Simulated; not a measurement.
End structure of the (111) surface of silicon, Cl on every dangling bond (bottom of the slab: built like the top, H on every dangling bond, free):

```
CELL_PARAMETERS angstrom
      3.86787     0.00000     0.00000
     -1.93394     3.34968     0.00000
      0.00000     0.00000    30.00000
ATOMIC_POSITIONS crystal
  Si 0.00000 0.00000 0.31917
  Si 0.33333 0.66667 0.34455
  Si 0.33333 0.66667 0.42338
  Si 0.66667 0.33333 0.44969
  Si 0.66667 0.33333 0.52864
  Si 0.00000 0.00000 0.55496
  Si 0.00000 0.00000 0.63398
  Si 0.33333 0.66667 0.65970
  H  0.00000 0.00000 0.26901
  Cl 0.33333 0.66667 0.72890
```

Set-up: 10 atoms, 13.9 Å thick at the start with caps and adatoms (thin: gaps and levels are the slab's own); mesh 9x9x1; 0.025 eV smearing; dipole correction on; single point; on the structure that PBE left under its start's symmetry; no spin, no spin-orbit, no U. It is one candidate, not shown to be the stable structure of the face.

Question: What is the computed gap of the slab on its k-mesh (r2SCAN, at the PBE geometry)?

Answer: 1.13 eV

Question: What is the computed highest filled level below the top vacuum level (r2SCAN, at the PBE geometry)?

Answer: 6.00 eV
